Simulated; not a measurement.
# Short convergence ladders for GeTe (R3m, 2 atoms in the cell)

```
GeTe
1.0
    2.10078     1.21288     3.69006
   -2.10078     1.21288     3.69006
    0.00000    -2.42577     3.69006
Ge Te
1 1
Direct
  0.99675   0.99675   0.99675
  0.52878   0.52878   0.52878
```

Base method: PBE, PAW files (plane waves).

Base settings: basis.ecutwfc = 30.9 Ry; kpoints.mp_grid.grid = 7 7 7; hamiltonian.xc = pbe; hamiltonian.pseudopotentials = {kind: paw} (the program's default PAW files); scf.occupations.method = fixed.

The count of work is k-points × plane waves × bands × iterations; it is no time. 

**The cutoff for other potential files**

Level: DFT, PBE, plane waves, harder PAW files (source: dft).

In this ladder: hamiltonian.pseudopotentials = {kind: paw, source: dft}.

The second cell is the first with its lattice scaled by 0.98.

The mesh stays at the base's, so the ladder's end is converged at best in this setting alone.

The first pressure column holds the program's estimate of the finite-basis (Pulay) stress, which hides part of the cutoff error; the other is without it.

Only quantities that move along the ladder and can be compared are tabulated.

| basis.ecutwfc | free energy less the last step's (meV/atom) | energy of the compressed cell less the first (meV/atom) | pressure (GPa) | pressure without the Pulay estimate (GPa) | largest difference of a force vector from the last step's (eV/Å) | count of work / last |
|---|---|---|---|---|---|---|
| 27.2 Ry | 10152.92 | -34.06 | -0.83 | -252.14 | 0.031 | 0.12 |
| 33.1 Ry | 2287.50 | 14.26 | 0.02 | -76.62 | 0.004 | 0.16 |
| 42.3 Ry | 143.83 | 16.38 | 0.05 | -7.81 | 0.000 | 0.21 |
| 51.1 Ry | 4.05 | 15.97 | 0.05 | -0.33 | 0.000 | 0.27 |
| 60.3 Ry | 0.37 | 15.92 | 0.05 | 0.04 | 0.000 | 0.35 |
| 72.4 Ry | 0.20 | 15.92 | 0.05 | 0.04 | 0.000 | 0.47 |
| 90.4 Ry | 0.10 | 15.91 | 0.05 | 0.04 | 0.000 | 0.64 |
| 120.5 Ry | 0.00 | 15.91 | 0.05 | 0.04 | 0.000 | 1.0 |

Coarsest basis.ecutwfc that holds the forces within 0.01 eV/Å of the last step, with all finer ones: 33.1 Ry, at 0.16 of the last step's count of work; the step before is off by 0.031 eV/Å.

Coarsest basis.ecutwfc that holds the free energy within 5 meV/atom of the last step, with all finer ones: 51.1 Ry, at 0.27 of the last step's count of work; the step before is off by 140 meV/atom.

Coarsest basis.ecutwfc that holds the pressure within 0.05 GPa of the last step, with all finer ones: 33.1 Ry, at 0.16 of the last step's count of work; the step before is off by 0.88 GPa.

The energy difference between the two cells stays within 1 meV/atom of the last step's from 42.3 Ry on, the total only from 60.3 Ry on: much of the error is common to both cells and cancels.

At the lowest cutoff the pressure without the Pulay estimate lies 252 GPa under the last step's, the usual sign of Pulay stress in an incomplete plane-wave basis.

**The density cutoff**

The mesh stays at the base's, so the ladder's end is converged at best in this setting alone.

Only quantities that move along the ladder and can be compared are tabulated.

| basis.ecutrho_ratio | free energy less the last step's (meV/atom) | pressure (GPa) |
|---|---|---|
| 2 | -1.82 | 0.13 |
| 3 | -0.01 | 0.04 |
| 4 | 0.00 | 0.04 |
| 5 | 0.00 | 0.04 |
| 6 | 0.00 | 0.04 |
| 8 | 0.00 | 0.04 |
| 10 | 0.00 | 0.04 |
| 12 | 0.00 | 0.04 |
| 16 | 0.00 | 0.04 |

Coarsest basis.ecutrho_ratio that holds the pressure within 0.05 GPa of the last step, with all finer ones: 3; the step before is off by 0.08 GPa.

Coarsest basis.ecutrho_ratio that holds the free energy within 1 meV/atom of the last step, with all finer ones: 3; the step before is off by 1.8 meV/atom.

On the base run: the starting cell comes from a database of computed structures (which also holds hypothetical and non-ambient phases and stackings), without a prior relaxation at this level. Its lattice was rescaled by up to half a per cent. One atom was moved a little off its site on purpose.

Keys are those of the program.
